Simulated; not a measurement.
Worked example: dielectric-response calculation of CaAlSiH (P3m1, 4 atoms in the cell).

Computed with LDA (PW92), default PAW files made with PBE (plane waves).

```xyz
4
Lattice="4.1308 0.0000 0.0000 -2.0654 3.5774 0.0000 0.0000 0.0000 4.6841" Properties=species:S:1:pos:R:3 pbc="T T T"
Ca     0.0000     0.0000     4.6838
Al     2.0654     1.1925     2.1412
Si     0.0000     2.3849     2.6507
H      2.0654     1.1925     0.3924
```

Reference input (self-consistent single point, DFT, LDA (PW92), plane waves, default PAW files made with PBE): basis.ecutwfc = 420 eV; kpoints.mp_grid.grid = 7 7 5; hamiltonian.xc = lda; hamiltonian.pseudopotentials = {kind: paw} (the program's default PAW files); scf.occupations.method = fermi_dirac; scf.occupations.width = 0.01 eV. This run's input differs from it in these lines:

Input:
```diff
@@ -12,3 +12,3 @@
 basis:
-  ecutwfc: 420.0 eV
+  ecutwfc: 335.0 eV
 kpoints:
@@ -19,7 +19,4 @@
 scf:
-  occupations: { method: fermi_dirac, width: 0.01 eV }
-output:
-  forces: true
-  eigenvalues: true
-  stress: true
+  occupations: { method: fixed }
+dielectric: {}
```

Output, abridged:

```
SCF iter   1: F=—  HF=-2911.493025 eV  |F-HF|=—  |Δ(HF+E_count)|=         —  Δρ=6.83e-3  dr2=2.53e-2  ethr=1.77e-3  ⟨swp⟩=4.6  Hψ=5139  notcnv=0  defer=79
all-band conjugate gradients solve this SCF's bands
preconditioner: auto → none
SCF iter   2: F=—  HF=-2911.485836 eV  |F-HF|=—  |Δ(HF+E_count)|=   7.19e-3  Δρ=2.58e-3  dr2=3.14e-3  ethr=1.41e-4  ⟨swp⟩=2.5  Hψ=1844  notcnv=0  defer=143
SCF iter   3: F=—  HF=-2911.485274 eV  |F-HF|=—  |Δ(HF+E_count)|=   5.61e-4  Δρ=4.66e-4  dr2=1.73e-4  ethr=1.75e-5  ⟨swp⟩=2.1  Hψ=1348  notcnv=0  defer=143
   [... lines left out ...]
SCF iter   6: F=—  HF=-2911.485231 eV  |F-HF|=—  |Δ(HF+E_count)|=   2.31e-6  Δρ=6.98e-6  dr2=1.98e-8  ethr=2.12e-9  ⟨swp⟩=2.6  Hψ=1516  notcnv=0  defer=16
SCF iter   7: F=—  HF=-2911.485231 eV  |F-HF|=—  |Δ(HF+E_count)|=  5.58e-10  Δρ=1.73e-6  dr2=1.92e-9  ethr=1.10e-10  ⟨swp⟩=2.2  Hψ=1501  notcnv=0  defer=16
SCF iter   8: F=—  HF=-2911.485231 eV  |F-HF|=—  |Δ(HF+E_count)|=  1.63e-10  Δρ=4.49e-7  dr2=3.40e-10  ethr=1.07e-11  ⟨swp⟩=2.0  Hψ=1512  notcnv=0  defer=16
SCF iter   9: F=-2911.485231 eV  HF=-2911.485231 eV  |F-HF|=1.36e-12  |Δ(HF+E_count)|=  9.73e-11  Δρ=1.15e-7  dr2=6.12e-12  ethr=1.00e-12  ⟨swp⟩=5.4  Hψ=4339  notcnv=0
SCF 1 converged in 9 iterations: F = -2911.485231 eV  dr2 = 6.12e-12
DFPT response loops at Γ: preconditioner auto → Resta (q_TF=auto, 2.180 Å⁻¹)  ε∞=11.9 (no band partly filled) …
── the response to a field inside a basis, on 10×10×8 k-points: an SCF that follows is theirs, and a resumed run solves both again ──
Crystal: 4 atoms, lattice volume = 69.221 Å³
Bands: 10, of which v1, the nominal top of the filled ones, is band 9 counted from 1 (8 counted from 0)
k-points: 220
Initial density: handed on by an earlier stage of this run
Initial wavefunctions: pseudopotential atomic-orbital guess (no wavefunctions were taken with the density)
Eigensolver: Dense (220 Hₖ)
   [... lines left out ...]
Free energy (F): -2911.485231 eV
Fermi energy:    6.598820 eV
   [... lines left out ...]
         0.00000    0.00000   -2.24653
    site 3:
        -1.41914   -0.00000    0.00000
         0.00000   -1.41914   -0.00000
         0.00000    0.00000   -1.64381
  Z* charge neutrality: 7.269e-3 e pre-enforcement
  solved inside a basis spanned on kpoints, on 10×10×8 k-points transformed towards the longest dipole …
```

The ground state converged in 9 iterations. 

Summary of the result:
| Item | Result |
|---|---|
| Free energy E − TS (on the zero of these files) | -2911.4852 eV |
| Top of the valence band (on the code's own zero) | 6.60 eV |
| Gap on the k-point mesh | 0.42 eV |
| ε∞ on the response's mesh of 10×10×8 k-points, which may be far from converged in small-gap cells (xx, yy, zz) | 15.6, 15.6, 13.9 |
| Born charges at this mesh (mean of the diagonal, e) | Ca 2.31, Al 1.90, Si -2.72, H -1.49 |

The starting cell comes from a database of computed structures (which also holds hypothetical and non-ambient phases and stackings), without a prior relaxation at this level. Its lattice was rescaled by up to half a per cent. The cutoff lies below the one recommended for these files.

Cost on one core of a shared machine: roughly 70 s.
